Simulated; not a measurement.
Start of a relaxation of a one-dimensional MgS body, 2 atoms a period:

```yaml
crystal:
  lattice:
    - [11.00000, 0.00000, 0.00000]
    - [0.00000, 11.00000, 0.00000]
    - [0.00000, 0.00000, 4.60800]
  atoms:
    - { symbol: Mg, position: [0.50000, 0.50000, 0.00000] }
    - { symbol: S, position: [0.50000, 0.50000, 0.50000] }
```

Calculation: PBE (plane waves to 420 eV, PAW). Mesh 1×1×66. No spin polarisation. One-dimensional cell, images about 11 Å apart. A hypothetical model. Fermi–Dirac width 0.02 eV. The period is free, but symmetry keeps the chain straight and evenly spaced, so zigzag or other buckled forms, which may lie lower, are not reached.

### Question
What does it relax into, and how much energy is released?

### Answer
The free energy falls by 0.061 eV a period.

```yaml
crystal:
  lattice:
    - [11.00000, 0.00000, 0.00000]
    - [0.00000, 11.00000, 0.00000]
    - [0.00000, 0.00000, 4.45925]
  atoms:
    - { symbol: Mg, position: [0.50000, 0.50000, 0.00000] }
    - { symbol: S, position: [0.50000, 0.50000, 0.50000] }
```
